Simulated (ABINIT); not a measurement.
A short convergence ladder for Ni (Fm-3m, 1 atom in the cell)

```
CELL_PARAMETERS angstrom
      0.00000     1.75472     1.75472
      1.75472     0.00000     1.75472
      1.75472     1.75472     0.00000
ATOMIC_POSITIONS crystal
  Ni 0.00000 0.00000 0.00000
```
Moments meant for the start (each program seeds them in its own way; μB, in the order of the atoms Ni): 1.0.

Base method: PBE, norm-conserving pseudopotentials (PseudoDojo nc-sr-05 PBE standard) (plane waves; ABINIT).

Base settings: pseudos = [Ni.upf]; ecut = 1333 eV; ixc = 11; nsppol = 2; occopt = 7; tsmear = 0.00367493 Ha; ngkpt = 7 7 7; nshiftk = 1; shiftk = 0 0 0; potentials = PseudoDojo nc-sr-05 PBE standard.

The count of work is k-points × plane waves × bands × iterations; it is no time. 

**The size of a vacancy's supercell**

On Ni (Fm-3m, 2 atoms in the cell), and larger cells.

Steps: 2 x 1 x 1 supercell, one Ni atom taken out, nothing relaxed; 2 x 2 x 1 supercell, one Ni atom taken out, nothing relaxed; and so on, with the mesh thinned in proportion. With its periodic images, the atom taken out is a whole close-packed plane (every other one) in the first step and a whole close-packed row in the second. Only in the 2 x 2 x 2 supercell are the vacancies separate, with no missing atom next to another.

Only quantities that move along the ladder and can be compared are tabulated.

```tsv
atoms	unrelaxed vacancy energy (eV)	count of work / last
2	1.186	0.50
4	1.444	1.2
8	1.402	1.0
```

Smallest size that holds the unrelaxed vacancy energy within 0.1 eV of the last step, with all finer ones: 4; the step before is off by 0.22 eV. The last step is itself a very small cell, with each vacancy close to its periodic images, so this agreement doesn't show that the energy of an isolated vacancy is converged.

On the base run: the starting cell has typed, rounded lattice constants, without a prior relaxation at this level. Its lattice was rescaled by up to half a per cent. With one magnetic atom in the cell only a parallel order is possible. Without a gap this mesh is coarse (it stands for a supercell whose shortest vector is 17 Å).
